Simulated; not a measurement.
Structure of amorphous Hf18O37Sr (periodic cell):

```
CELL_PARAMETERS angstrom
      9.17372    -0.14721     0.67430
     -0.14721     9.01067     0.27080
      0.67430     0.27080     8.87915
ATOMIC_POSITIONS crystal
  Hf 0.01938 0.26744 0.00143
  Hf 0.70859 0.65516 0.58327
  Hf 0.37827 0.08464 0.39825
  Hf 0.20118 0.38163 0.55694
  Hf 0.72201 0.10999 0.31693
  Hf 0.56136 0.40711 0.38206
  Hf 0.27853 0.47389 0.18043
  Hf 0.51889 0.16747 0.97720
  Hf 0.86204 0.94438 0.93980
  Hf 0.92658 0.44327 0.38371
  Hf 0.21962 0.88112 0.08765
  Hf 0.19485 0.05478 0.75775
  Hf 0.04737 0.66134 0.86831
  Hf 0.35029 0.48062 0.81356
  Hf 0.70273 0.53669 0.94636
  Hf 0.48718 0.90192 0.76897
  Hf 0.53693 0.75841 0.20296
  Hf 0.79427 0.21911 0.67230
  O  0.17908 0.30804 0.80124
  O  0.85758 0.09476 0.10596
  O  0.14592 0.52430 0.38635
  O  0.41054 0.11189 0.79587
  O  0.71923 0.41838 0.54892
  O  0.53688 0.18048 0.19405
  O  0.26882 0.83360 0.86022
  O  0.14968 0.07774 0.99915
  O  0.53983 0.52157 0.14957
  O  0.57330 0.93354 0.32011
  O  0.94436 0.14783 0.81595
  O  0.84109 0.64428 0.76384
  O  0.84425 0.11297 0.48333
  O  0.34925 0.93543 0.59143
  O  0.56006 0.18606 0.47857
  O  0.97386 0.35640 0.58599
  O  0.41436 0.42755 0.59893
  O  0.54083 0.61585 0.80712
  O  0.37773 0.34309 0.99869
  O  0.19632 0.15538 0.54730
  O  0.18526 0.58813 0.68955
  O  0.02024 0.88166 0.76199
  O  0.76578 0.34704 0.27031
  O  0.89039 0.65785 0.42458
  O  0.07422 0.34578 0.19751
  O  0.00942 0.79928 0.05256
  O  0.91457 0.47241 0.97283
  O  0.31743 0.70114 0.20356
  O  0.67250 0.32735 0.86874
  O  0.23581 0.97206 0.29017
  O  0.34615 0.33090 0.34967
  O  0.45597 0.92925 0.02991
  O  0.64802 0.85682 0.60872
  O  0.71289 0.76300 0.03286
  O  0.68193 0.03417 0.83463
  O  0.58375 0.63540 0.40036
  O  0.20209 0.56017 0.98583
  Sr 0.12153 0.78101 0.48974
```

Methods: PBE, scalar-relativistic without spin-orbit coupling; r2SCAN, scalar-relativistic without spin-orbit coupling; HSE06, scalar-relativistic without spin-orbit coupling. Neutral PBE cell, which sets geometry, pressure and energy: sampling: a 2×2×2 Γ-centred mesh; Fermi-Dirac width 0.02 eV; no spin polarisation. Exact exchange is cut at the faces of this 9 Å cell, which leaves hybrid gaps a finite-size error.

It comes from a melt-quench run on a machine-learned potential (CHGNet), relaxed afterwards by DFT. O atoms were pushed apart under 1.9 Å during the dynamics, to hinder bonds among them. The hot cell started wider than the set density and was brought back towards it in steps. It is the lowest in DFT energy of 2 quenches. It is a model cell: composition and starting density were chosen by hand, and all elements were melted together. No dispersion term was used. Its density started from a set value of 8.83 and ended at 8.87 g/cm³. The simulated quench (nominally 450 K/ps over its main leg) is rapid and tends to freeze in more defects than a deposited or slowly cooled glass has. One small periodic cell is one sample of the glass; other quenches scatter about these values. Volume and shape were free in the relaxation.

Problem. Give the pressure, the energy against reference phases and the spacing of the highest filled and lowest empty levels.

Solution. 
The pressure on a 2×2×2 Γ-centred mesh comes out as 0.05 GPa. The largest force and stress component on that mesh (the relaxation ran on the zone centre alone) is 0.10 eV/Å and 0.1 GPa and the energy relative to HfO2 (P2_1/c) + SrHfO3 (I4/mcm) (lowest mix at this level among the phases computed, not always the ambient ones) is 0.166 eV/atom. The level gap on a 2×2×2 Γ-centred mesh (PBE) is 3.83 eV. The level gap at the zone centre (PBE) comes out as 3.90 eV and the level gap at the zone centre (r2SCAN) comes out as 4.38 eV. The level gap at the zone centre (HSE06) is 5.51 eV. The distance between the nearest levels spread over more than a fifth of the atoms or a third of the atoms of their main element (six at least) (PBE, zone centre) is 4.05 eV.

Problem. At PBE and the zone centre, how localised are the states just below and above the Fermi level (participation number: the atoms over which a state spreads)?

Solution. The highest filled state is spread over 8.2 atoms' worth, largest on O28, with weights by element (charge in smoothed Voronoi cells) O 0.94, Hf 0.06, Sr 0.00. The lowest empty state is spread over 13.0 atoms' worth, largest on Hf9, with weights by element (charge in smoothed Voronoi cells) Hf 0.63, O 0.36, Sr 0.01.

At PBE the levels at the filled edge of the gap are localised (band-tail or defect states).

Cut-offs for bonds: Hf-Hf 3.34 Å, Hf-O 2.78 Å, Hf-Sr 3.76 Å, O-O 1.58 Å, O-Sr 3.13 Å, Sr-Sr 4.18 Å. Two cations that share two anions don't count as bonded, nor two that share one unless they lie closer than Hf-Hf 3.25 Å, Hf-Sr 3.66 Å, Sr-Sr 4.07 Å.

Added carriers, by PBE, scalar-relativistic without spin-orbit coupling on the zone centre alone. Charged cells keep the cell fixed and stand in a uniform background, with no image correction, at a width of 0.01 eV; where the count is odd the moment is locked at 1 μB, unless the neutral cell bore moments. Each starts from the undistorted neutral geometry alone. PBE's self-interaction favours spread-out carriers, so it can miss traps that a hybrid finds.

Problem. What happens at PBE when the cell takes an extra electron and the atoms relax?

Solution. Relaxation lowers the charged cell by 0.25 eV. The largest moves are Hf9 0.12 Å, O44 0.12 Å, O30 0.09 Å, Hf13 0.07 Å. The level that holds the added charge spreads over 7.4 atoms' worth, most on Hf9 (weight 0.25): a partly localised carrier. No bond crosses its cut-off with a change of over 0.15 Å (metal-metal contacts aside). Made neutral again at that geometry, the cell lies +0.51 eV from the neutral start.

Problem. What happens at PBE when the cell takes a hole and the atoms relax?

Solution. Relaxation lowers the charged cell by 0.27 eV. The largest moves are O24 0.25 Å, Hf5 0.11 Å, O51 0.10 Å, Hf8 0.09 Å. The level that was emptied spreads over 3.3 atoms' worth, most on O28 (weight 0.41): a localised (trapped) carrier, which neighbours of that atom can share. Bonds broken: Hf6-O24. Made neutral again at that geometry, the cell lies +0.82 eV from the neutral start.
